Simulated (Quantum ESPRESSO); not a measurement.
Short convergence ladders for Fe (Im-3m, 1 atom in the cell)

```
Fe
1.0
    1.43070     1.43070     1.43070
   -1.43070     1.43070     1.43070
   -1.43070    -1.43070     1.43070
Fe
1
Direct
  0.00000   0.00000   0.00000
```
Moments meant for the start (each program seeds them in its own way; μB, in the order of the atoms Fe): 2.5.

Base method: PBE, PseudoDojo standard norm-conserving (PBE) pseudopotentials (plane waves; Quantum ESPRESSO).

Base settings: ecutwfc = 90 Ry; occupations = smearing; smearing = gauss; degauss = 0.0073499 Ry; nspin = 2; potentials = {Fe: Fe.upf}; K_POINTS = automatic 10 10 10 0 0 0; conv_thr = 1e-10 Ry; mixing_beta = 0.2.

The count of work is k-points × plane waves × bands × iterations; it is no time. Core times come from one kind of shared machine, to one figure; runs under 30 s give none.

**The k-point mesh at a smearing width of 0.02 eV**

In this ladder: degauss = 0.00147 Ry.

Only quantities that move along the ladder and can be compared are tabulated.

The net moment ends at 2.31 against 2.21 μB/atom in the base run, which differs in both mesh and smearing width. Both are ferromagnetic, and the mesh alone moves the moment by as much in this ladder.

```tsv
K_POINTS	free energy less the last step's (meV/atom)	pressure (GPa)	net moment (μB/atom)	count of work / last	core time / last (rough)
automatic 6 6 6 0 0 0	-35.10	-6.59	2.220	0.025	–
automatic 8 8 8 0 0 0	1.06	-1.29	2.420	0.053	–
automatic 12 12 12 0 0 0	-4.06	-3.72	2.330	0.13	0.1
automatic 18 18 18 0 0 0	-0.16	-4.21	2.290	0.38	0.5
automatic 26 26 26 0 0 0	0.00	-3.89	2.310	1.0	1
```

Coarsest K_POINTS that holds the net moment within 0.05 μB/atom of the last step, with all finer ones: automatic 12 12 12 0 0 0, at 0.13 of the last step's count of work and about 0.1 of the last step's time; the step before is off by 0.11 μB/atom.

**The mesh under tetrahedron occupations**

In this ladder: occupations = tetrahedra_opt; smearing = default; degauss = default.

Only quantities that move along the ladder and can be compared are tabulated.

```tsv
K_POINTS	free energy less the last step's (meV/atom)	pressure (GPa)	net moment (μB/atom)	count of work / last	core time / last (rough)
automatic 7 7 7 0 0 0	26.51	-2.31	2.360	0.046	0.05
automatic 10 10 10 0 0 0	9.87	-3.83	2.300	0.054	0.05
automatic 16 16 16 0 0 0	2.13	-3.98	2.300	0.18	0.1
automatic 24 24 24 0 0 0	0.38	-4.04	2.300	0.55	0.5
automatic 30 30 30 0 0 0	0.00	-4.07	2.300	1.0	1
```

Coarsest K_POINTS that holds the net moment within 0.05 μB/atom of the last step, with all finer ones: automatic 10 10 10 0 0 0, at 0.054 of the last step's count of work and about 0.05 of the last step's time; the step before is off by 0.060 μB/atom.

Coarsest K_POINTS that holds the free energy within 1 meV/atom of the last step, with all finer ones: automatic 24 24 24 0 0 0; the step before is off by 2.1 meV/atom.

Coarsest K_POINTS that holds the pressure within 1 GPa of the last step, with all finer ones: automatic 10 10 10 0 0 0, at 0.054 of the last step's count of work and about 0.05 of the last step's time; the step before is off by 1.8 GPa.

On the base run: the starting cell has typed, rounded lattice constants, without a prior relaxation at this level. Its lattice was rescaled by up to half a per cent. With one magnetic atom in the cell only a parallel order is possible. In the base run, with a pressure of about -6 GPa the cell is away from its equilibrium volume at this level.
